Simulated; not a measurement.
The starting structures come from a database of crystals and need not be the phases stable at ambient conditions.

Here is the system:

```
FePd
1.0
    2.75238     0.00000     0.00000
    0.00000     2.75238     0.00000
    0.00000     0.00000     3.62622
Fe Pd
1 1
Direct
  0.00000   0.00000   0.00000
  0.50000   0.50000   0.50000
```

The cell is strained (c shortened by 3 % at fixed volume); by PBEsol it stands under a pressure of -6.5 GPa.

Signs of the converged moments (0: under 0.4 μB), in the order of the atoms: + 0.

The collinear ferromagnetic order is imposed and was not compared with others. The moments are laid along axes of the conventional cell, in Cartesian components: c = (0.00, 0.00, 1.00); a = (1.00, 0.00, 0.00); a+b = (0.71, 0.71, 0.00). Mesh 18×18×14, Fermi-Dirac width 0.05 eV; energies are free energies at that width, and shape anisotropy is left out.

Question: How large is the magnetocrystalline anisotropy by PBEsol with self-consistent spin-orbit coupling?

Answer: Small: the directions lie within 0.04 meV a cell, under 0.1 meV a magnetic atom, which this mesh doesn't resolve reliably.
